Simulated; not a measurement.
Starting structure for the (20-21) surface of trigonal Te in its 1x1 cell, outermost plane spacing 0.94 Å in the ideal cut.

```yaml
crystal:
  lattice:
    - [4.31487, 0.00000, 0.00000]
    - [-2.15743, 12.51033, 0.00000]
    - [0.00000, 0.00000, 26.00000]
  atoms:
    - { symbol: Te, position: [0.92065, 0.12636, 0.31050] }
    - { symbol: Te, position: [0.32557, 0.93621, 0.34660] }
    - { symbol: Te, position: [0.66456, 0.75898, 0.36284] }
    - { symbol: Te, position: [0.14834, 0.58175, 0.37908] }
    - { symbol: Te, position: [0.55327, 0.39160, 0.41518] }
    - { symbol: Te, position: [0.89226, 0.21437, 0.43142] }
    - { symbol: Te, position: [0.37604, 0.03714, 0.44766] }
    - { symbol: Te, position: [0.78096, 0.84700, 0.48376] }
    - { symbol: Te, position: [0.11995, 0.66976, 0.50000] }
    - { symbol: Te, position: [0.60373, 0.49253, 0.51624] }
    - { symbol: Te, position: [0.00866, 0.30239, 0.55234] }
    - { symbol: Te, position: [0.34765, 0.12516, 0.56858] }
    - { symbol: Te, position: [0.83143, 0.94792, 0.58482] }
    - { symbol: Te, position: [0.23635, 0.75778, 0.62092] }
    - { symbol: Te, position: [0.57534, 0.58055, 0.63716] }
    - { symbol: Te, position: [0.05912, 0.40331, 0.65340] }
    - { symbol: Te, position: [0.46405, 0.21317, 0.68950] }
```

These are PBE with D3(BJ) dispersion (plane waves to 420 eV, PAW) values and carry that method's errors.

Set-up: 17 atoms, 9.9 Å thick at the start (thin: gaps and levels are the slab's own); mesh 9x3x1; 0.1 eV smearing; dipole correction on; all atoms relaxed; no symmetry held; no spin, no spin-orbit, no U.

Question: Which atoms move most when this structure relaxes, how far, and what energy is gained?

Answer: the energy falls by 2.10 eV. Moves over a fifth of the largest (Å, atoms counted from 1):

```csv
atom,Δx,Δy,Δz
Te3,0.20,0.32,0.26
Te7,-0.20,-0.06,0.41
Te13,-0.26,-0.16,0.34
Te15,0.20,-0.26,-0.30
Te17,-0.07,0.26,-0.31
Te4,-0.15,-0.15,0.35
Te1,-0.15,-0.18,0.32
Te11,0.05,0.02,-0.37
Te16,-0.29,-0.09,0.23
Te5,0.12,0.08,-0.33
Te14,-0.02,0.10,-0.33
Te10,-0.18,-0.23,0.11
Te2,0.10,0.13,-0.20
Te6,0.22,-0.04,-0.13
Te12,0.21,0.04,0.10
Te8,0.02,0.19,-0.10
Te9,0.21,-0.01,-0.05
```

Path of the relaxation:

```csv
step,E − E_final (eV),largest force component (eV/Å)
1,2.101,0.690
3,0.607,0.395
6,0.106,0.216
9,0.055,0.028
11,0.051,0.054
14,0.035,0.091
18,0.001,0.042
20,0.000,0.019
```
